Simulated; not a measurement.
A bare Ni wire along [110], 9 atoms a period, relaxed period 2.421 Å, atoms relaxed at each strain.

| strain | energy (meV a period) | axial force (nN) |
|---|---|---|
| -0.015 | +23.0 | -2.11 |
| +0.015 | +20.6 | +1.75 |

These are PBE (plane waves to 420 eV, PAW) values and carry that method's errors. Mesh 1×1×26. Collinear spin, started with parallel moments, and moments remain. Periodic along z alone, with about 11 Å of vacuum beside it. An idealised model, cut from the bulk lattice. It keeps the symmetry and period of its start, so it need not be a minimum against all distortions. No Hubbard term is applied. Fermi–Dirac width 0.05 eV. Buckling under compression is shut out by symmetry and the short period. Energies are free energies at a Fermi–Dirac width of 0.05 eV, from the unstrained cell.

Largest distance between nuclei across the axis 6.6 Å.

Problem. Work out the axial stiffness dF/dε in two ways, and what it means for a modulus.

Solution. From the forces: (+1.75 − (-2.11))/0.030 = 129 nN. From the energies: (E₊ + E₋)/(ε² c) = 0.0436 eV/(0.015² × 2.421 Å) = 80.0 eV/Å = 128 nN. The two agree to within 1 %. A modulus needs an area, which is a convention at this size: a disc as wide as the nuclei (6.6 Å) gives 377 GPa, one 2.5 Å wider 198 GPa.
